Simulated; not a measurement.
Start of a relaxation of Pb-slab on SnS2 (a run towards one local minimum of the spacing) (SnS2 octahedral (1T); facing atoms over hollows or bridges; layers strained to one cell):

```yaml
crystal:
  lattice:
    - [3.66429, 0.00000, 0.00000]
    - [-1.83214, 3.17337, 0.00000]
    - [0.00000, 0.00000, 32.45100]
  atoms:
    - { symbol: S, position: [0.66667, 0.33333, 0.27734] }
    - { symbol: Sn, position: [0.00000, 0.00000, 0.32295] }
    - { symbol: S, position: [0.33333, 0.66667, 0.36856] }
    - { symbol: Pb, position: [0.00000, 0.00000, 0.45792] }
    - { symbol: Pb, position: [0.33333, 0.66667, 0.54617] }
    - { symbol: Pb, position: [0.66667, 0.33333, 0.63441] }
    - { symbol: Pb, position: [0.00000, 0.00000, 0.72266] }
```

Computed with PBE+D3(BJ) (plane waves to 420 eV, PAW). No spin–orbit coupling. Its k-point mesh 15×15×1, Fermi–Dirac width 0.05 eV. A dipole correction is on.

Held fixed: the whole cell; x and y of atoms 6, 7 are held; free forces relaxed under 0.012 eV/Å.

**Question.** What does it relax into, and how much energy is released?

**Answer.** The energy falls by 0.037 eV, and the end has space group P3m1, which the start had and the run cannot lower; the largest move of an atom within the cell is 0.138 Å (Pb7).

```yaml
crystal:
  lattice:
    - [3.66429, 0.00000, 0.00000]
    - [-1.83214, 3.17337, 0.00000]
    - [0.00000, 0.00000, 32.45100]
  atoms:
    - { symbol: S, position: [0.66667, 0.33333, 0.27769] }
    - { symbol: Sn, position: [0.00000, 0.00000, 0.32312] }
    - { symbol: S, position: [0.33333, 0.66667, 0.37065] }
    - { symbol: Pb, position: [0.00000, 0.00000, 0.45894] }
    - { symbol: Pb, position: [0.33333, 0.66667, 0.54791] }
    - { symbol: Pb, position: [0.66667, 0.33333, 0.63330] }
    - { symbol: Pb, position: [0.00000, 0.00000, 0.71840] }
```
